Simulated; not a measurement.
Functionals compared on the (111) surface of rock-salt ZrC in its 1x1 cell (cut with top plane C, bottom plane C), outermost plane spacing 1.36 Å in the ideal cut (one of several cuts of this face), with 1 C a cell over the bulk's ratio, in the program (plane waves, PAW). The structure was relaxed with PBE; the other rows are single points on it. Cutoff 420 eV (500 eV for r2SCAN).

Set-up: 9 atoms, C5Zr4, 10.9 Å thick at the start; mesh 13x13x1; 0.1 eV smearing; dipole correction on; all atoms relaxed; symmetry of the start imposed; no spin, no spin-orbit, no U. These notes are the PBE run's.

| functional | work function of the top face (eV) | rough cost of the single point |
|---|---|---|
| PBE | 6.81 | – |
| LDA | ? | about 18 core-seconds (a rough figure) |
| PBEsol | 6.87 | about 19 core-seconds (a rough figure) |
| RPBE | 6.70 | around 21 core-seconds (rough) |
| r2SCAN | 6.98 | very roughly 40 core-seconds |

Fill in the missing entries.


- LDA, work function of the top face (eV): 7.07

The program is an electronic-structure code.
